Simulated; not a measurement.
Start of a relaxation of (BaTiO3)3/(SrHfO3)2 cubic perovskite (001) superlattice on BaTiO3 (BaTiO3 and SrHfO3 held in this type, which need not be the stable form; untilted, as the cell's symmetry holds it, where a distortion can lie lower):

```xyz
25
Lattice="4.0193 0.0000 0.0000 0.0000 4.0193 0.0000 0.0000 0.0000 20.4347" Properties=species:S:1:pos:R:3 pbc="T T T"
Ba     0.0000     0.0000     0.0000
O      2.0096     2.0096     0.0000
Ti     2.0096     2.0096     2.0096
O      2.0096     0.0000     2.0096
O      0.0000     2.0096     2.0096
Ba     0.0000     0.0000     4.0193
O      2.0096     2.0096     4.0193
Ti     2.0096     2.0096     6.0289
O      2.0096     0.0000     6.0289
O      0.0000     2.0096     6.0289
Ba     0.0000     0.0000     8.0386
O      2.0096     2.0096     8.0386
Ti     2.0096     2.0096    10.0482
O      2.0096     0.0000    10.0482
O      0.0000     2.0096    10.0482
Sr     0.0000     0.0000    12.1001
O      2.0096     2.0096    12.1001
Hf     2.0096     2.0096    14.1944
O      2.0096     0.0000    14.1944
O      0.0000     2.0096    14.1944
Sr     0.0000     0.0000    16.2886
O      2.0096     2.0096    16.2886
Hf     2.0096     2.0096    18.3828
O      2.0096     0.0000    18.3828
O      0.0000     2.0096    18.3828
```

All values below come from PBE (plane waves to 420 eV, PAW). Scalar-relativistic, without spin–orbit coupling; the runs are not spin-polarised. Its k-point mesh 6×6×1, Fermi–Dirac width 0.01 eV.

Held fixed: cell quantities a, b, angles; free forces relaxed under 0.02 eV/Å.

What does it relax into, and how much energy is released?

The energy falls by 0.394 eV, and the end has space group P4mm, which the start had and the run cannot lower.

```xyz
25
Lattice="4.0193 0.0000 0.0000 0.0000 4.0193 0.0000 0.0000 0.0000 20.9668" Properties=species:S:1:pos:R:3 pbc="T T T"
Ba     0.0000     0.0000     0.1835
O      2.0096     2.0096    -0.0486
Ti     2.0096     2.0096     2.2249
O      2.0096     0.0000     2.0683
O      0.0000     2.0096     2.0683
Ba     0.0000     0.0000     4.2510
O      2.0096     2.0096     4.0566
Ti     2.0096     2.0096     6.3795
O      2.0096     0.0000     6.2053
O      0.0000     2.0096     6.2053
Ba     0.0000     0.0000     8.3863
O      2.0096     2.0096     8.1997
Ti     2.0096     2.0096    10.5118
O      2.0096     0.0000    10.3565
O      0.0000     2.0096    10.3565
Sr     0.0000     0.0000    12.4708
O      2.0096     2.0096    12.3040
Hf     2.0096     2.0096    14.5934
O      2.0096     0.0000    14.3028
O      0.0000     2.0096    14.3028
Sr     0.0000     0.0000    16.8664
O      2.0096     2.0096    16.5984
Hf     2.0096     2.0096    18.8849
O      2.0096     0.0000    18.6100
O      0.0000     2.0096    18.6100
```
